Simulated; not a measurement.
How far PBE and r2SCAN part for Cu3N, biaxial strain +1.36 %, plane normal [110], relaxed out of plane

The reference is Cu₃N (space group Pm-3m, No. 221; a = 3.827 Å). Axes: x, y, z lie along the cube axes.

(Cell as relaxed with PBE.)

Levels (PAW): PBE (420 eV, scalar-relativistic without spin-orbit coupling); r2SCAN (500 eV, spin-orbit coupling left out).

Each level relaxes its own structure.

```
base                      PBE    r2SCAN
-------------------  --------  --------
volume per atom      14.01 Å³  13.58 Å³
lattice parameter a   3.827 Å   3.787 Å
band gap              0.22 eV   0.23 eV
```

It is then changed as follows: biaxial strain +1.36 %, plane normal [110], relaxed out of plane (Cartesian); in-plane vectors clamped, the third vector and the atoms free.

```csv
quantity,PBE,r2SCAN
smallest direct gap,0.68 eV,(withheld)
"valley order (the lowest conduction-band minima on the path, energy above the VBM, named in the base's zone)",M along [101] 0.19 eV; M along [110] 0.20 eV; R along [111] 0.68 eV; Γ 0.86 eV,(withheld)
shift of the gap caused by the change,-0.03 eV,(withheld)
ratio −ε⊥/ε∥,1.07,(withheld)
```

Task: Predict the r2SCAN column.

Result: 
- smallest direct gap, r2SCAN: 0.76 eV
- valley order (the lowest conduction-band minima on the path, energy above the VBM, named in the base's zone), r2SCAN: M along [101] 0.20 eV; M along [110] 0.20 eV; R along [111] 0.76 eV; Γ 1.09 eV
- shift of the gap caused by the change, r2SCAN: -0.04 eV
- ratio −ε⊥/ε∥, r2SCAN: 1.07

PBE's smallest direct gap lies 0.072 eV below r2SCAN's; both order the valleys alike; the two agree on the ratio −ε⊥/ε∥. Neither level is exact; r2SCAN is the comparison here, not a measurement.

No phonon test of stability was made. All final runs are without spin polarisation. A zero or small gap of Cu3N can be the functional's error rather than a property of the material.
